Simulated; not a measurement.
The structure below was relaxed with r2SCAN/PAW, no spin-orbit coupling, at pressure 1.5 GPa.

```xyz
2
Lattice="0.0000 2.1734 2.1734 2.1734 0.0000 2.1734 2.1734 2.1734 0.0000" Properties=species:S:1:pos:R:3 pbc="T T T"
C      1.0867     1.0867     1.0867
Si     0.0000     0.0000     0.0000
```

### Question
Find the space group and the Wyckoff positions.

### Answer
Space group F-43m (No. 216); a = 4.3469 Å, b = 4.3469 Å, c = 4.3469 Å, α = 90.00°, β = 90.00°, γ = 90.00°

| atom | site | symmetry | x | y | z |
|---|---|---|---|---|---|
| C | 4c | -43m | 0.2500 | 0.2500 | 0.2500 |
| Si | 4a | -43m | 0.0000 | 0.0000 | 0.0000 |

### Question
Describe the coordination.

### Answer
The crystal has 8 atoms in its conventional cell. Lattice parameters: a = b = c = 4.347 Å, α = β = γ = 90.00°. C is coordinated by 4 Si at 1.882 Å (tetrahedral). Si is coordinated by 4 C at 1.882 Å (tetrahedral). (Neighbours: up to the widest gap in distance over summed covalent radii, below 1.35, at either atom.)

Load acts through the strain it causes; cell and atoms are relaxed under it. Stability against distortions was not tested. The cell was made from SiC in the zinc blende structure (space group F-43m, No. 216) by this change: pressure 1.5 GPa.
